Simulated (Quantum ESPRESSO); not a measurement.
**Quantum ESPRESSO run on Ga2Pt (P1, 3 atoms in the cell): self-consistent single point**

Method of the run: LDA (PZ), GBRV 1.5 ultrasoft (LDA) pseudopotentials (plane waves; Quantum ESPRESSO).

This input was run:

```fortran
&CONTROL
    calculation = 'scf',
    outdir = './tmp',
    pseudo_dir = './',
    tprnfor = .true.,
    tstress = .true.,
/
&SYSTEM
    ibrav = 0,
    nat = 3,
    ntyp = 2,
    ecutwfc = 50,
    ecutrho = 400,
    occupations = 'smearing',
    smearing = 'fd',
    degauss = 0.0073499,
/
&ELECTRONS
    conv_thr = 1e-10,
/
ATOMIC_SPECIES
Ga    69.7230  ga_lda_v1.4.uspp.F.UPF
Pt   195.0840  pt_lda_v1.4.uspp.F.UPF
CELL_PARAMETERS {angstrom}
   0.0000000000     2.9679200000     2.9679200000
   2.9679200000     0.0000000000     2.9679200000
   2.9679200000     2.9679200000     0.0000000000
ATOMIC_POSITIONS {crystal}
Ga    0.7494380000    0.7512030000    0.7428350000
Ga    0.2230900000    0.2675670000    0.2542830000
Pt    0.0274720000   -0.0187710000    0.0028820000
K_POINTS {automatic}
6 6 6  0 0 0
```

Log, with long lists cut:

```
     G-vector sticks info
     --------------------
     sticks:   dense  smooth     PW     G-vecs:    dense   smooth      PW
     Sum        1735     859    253                47591    16865    2741

     bravais-lattice index     =            0
     lattice parameter (alat)  =       7.9317  a.u.
     unit-cell volume          =     352.8444 (a.u.)^3
     number of atoms/cell      =            3
     number of atomic types    =            2
     number of electrons       =        54.00
     number of Kohn-Sham states=           32
     kinetic-energy cutoff     =      50.0000  Ry
     charge density cutoff     =     400.0000  Ry
     scf convergence threshold =      1.0E-10
     mixing beta               =       0.7000
     number of iterations used =            8  plain     mixing
     Exchange-correlation=  SLA  PZ   NOGX NOGC
                           (   1   1   0   0   0   0   0)

     crystal axes: (cart. coord. in units of alat)
               a(1) = (   0.000000   0.707107   0.707107 )
               a(2) = (   0.707107   0.000000   0.707107 )
               a(3) = (   0.707107   0.707107   0.000000 )

     reciprocal axes: (cart. coord. in units 2 pi/alat)
               b(1) = ( -0.707107  0.707107  0.707107 )
               b(2) = (  0.707107 -0.707107  0.707107 )
               b(3) = (  0.707107  0.707107 -0.707107 )

     ./ga_lda_v1.4.uspp.F.UPF
     Pseudo is Ultrasoft + core correction, Zval = 19.0
     Using radial grid of  871 points,  6 beta functions with:
     Q(r) pseudized with  8 coefficients,  rinner =    1.250   1.250   1.250
                                                       1.250   1.250

     ./pt_lda_v1.4.uspp.F.UPF
     Pseudo is Ultrasoft + core correction, Zval = 16.0
     Using radial grid of  985 points,  6 beta functions with:
     Q(r) pseudized with  8 coefficients,  rinner =    1.300   1.300   1.300
                                                       1.300   1.300

     atomic species   valence    mass     pseudopotential
     Ga               19.00    69.72300     Ga( 1.00)
     Pt               16.00   195.08400     Pt( 1.00)

     No symmetry found

   Cartesian axes

     site n.     atom                  positions (alat units)
         1        Ga     tau(   1) = (   1.0564444   1.0551964   1.0611134  )
         2        Ga     tau(   2) = (   0.3690037   0.3375537   0.3469469  )
         3        Pt     tau(   3) = (  -0.0112352   0.0214635   0.0061525  )

     number of k points=   112  Fermi-Dirac smearing, width (Ry)=  0.0073

     Number of k-points >= 100: set verbosity='high' to print them.

     Dense  grid:    47591 G-vectors     FFT dimensions: (  54,  54,  54)

     Smooth grid:    16865 G-vectors     FFT dimensions: (  36,  36,  36)

     Initial potential from superposition of free atoms

     starting charge      51.5000, renormalised to      54.0000

     negative rho (up, down):  1.884E-01 0.000E+00

     Self-consistent Calculation

     iteration #  1     ecut=    50.00 Ry     beta= 0.70
     Davidson diagonalization with overlap
     ethr =  1.00E-02,  avg # of iterations =  3.2

     negative rho (up, down):  1.644E-01 0.000E+00

     total energy              =   -1033.80700637 Ry
     estimated scf accuracy    <      12.34287685 Ry

     iteration #  2     ecut=    50.00 Ry     beta= 0.70
     Davidson diagonalization with overlap
     ethr =  1.00E-02,  avg # of iterations =  3.0

     negative rho (up, down):  1.707E-01 0.000E+00

     total energy              =   -1040.05507425 Ry
     estimated scf accuracy    <       7.90418512 Ry

     iteration #  3     ecut=    50.00 Ry     beta= 0.70
     Davidson diagonalization with overlap
     ethr =  1.00E-02,  avg # of iterations =  2.0

     negative rho (up, down):  1.687E-01 0.000E+00

     total energy              =   -1040.87745429 Ry
     estimated scf accuracy    <       0.48470267 Ry

   [... 7 blocks of this kind left out ...]

     iteration # 11     ecut=    50.00 Ry     beta= 0.70
     Davidson diagonalization with overlap
     ethr =  1.26E-10,  avg # of iterations =  2.6

     negative rho (up, down):  1.689E-01 0.000E+00

     total energy              =   -1040.87690185 Ry
     estimated scf accuracy    <          3.5E-10 Ry

     iteration # 12     ecut=    50.00 Ry     beta= 0.70
     Davidson diagonalization with overlap
     ethr =  6.55E-13,  avg # of iterations =  6.2

     negative rho (up, down):  1.689E-01 0.000E+00

     End of self-consistent calculation

     Number of k-points >= 100: set verbosity='high' to print the bands.

     the Fermi energy is    13.9961 ev

!    total energy              =   -1040.87690185 Ry
     estimated scf accuracy    <          9.8E-11 Ry
     smearing contrib. (-TS)   =      -0.00286167 Ry
     internal energy E=F+TS    =   -1040.87404018 Ry

     The total energy is F=E-TS. E is the sum of the following terms:
     one-electron contribution =    -722.70967958 Ry
     hartree contribution      =     390.25311873 Ry
     xc contribution           =    -152.37621727 Ry
     ewald contribution        =    -556.04126206 Ry

     convergence has been achieved in  12 iterations

     negative rho (up, down):  1.689E-01 0.000E+00

     Forces acting on atoms (cartesian axes, Ry/au):

     atom    1 type  1   force =    -0.00158187    0.01442201    0.00442626
     atom    2 type  1   force =    -0.01700819    0.02243890   -0.00203886
     atom    3 type  2   force =     0.01859006   -0.03686090   -0.00238740

     Total force =     0.052317     Total SCF correction =     0.000067

     negative rho (up, down):  1.689E-01 0.000E+00
          total   stress  (Ry/bohr**3)                   (kbar)     P=      -30.45
  -0.00019566  -0.00003432   0.00004740          -28.78       -5.05        6.97
  -0.00003432  -0.00023798  -0.00008596           -5.05      -35.01      -12.64
   0.00004740  -0.00008596  -0.00018728            6.97      -12.64      -27.55

   JOB DONE.
```

The run converged in 12 iterations.

The starting cell comes from a database of computed structures (which also holds hypothetical and non-ambient phases and stackings), without a prior relaxation at this level. Its atoms were displaced at random from the sites of space group no. 225. Spin polarisation is off. With a pressure of about -3 GPa the cell is away from its equilibrium volume at this level. Forces in this geometry exceed 1 eV/Å.

Cost on one core of a shared machine: roughly 2 min.
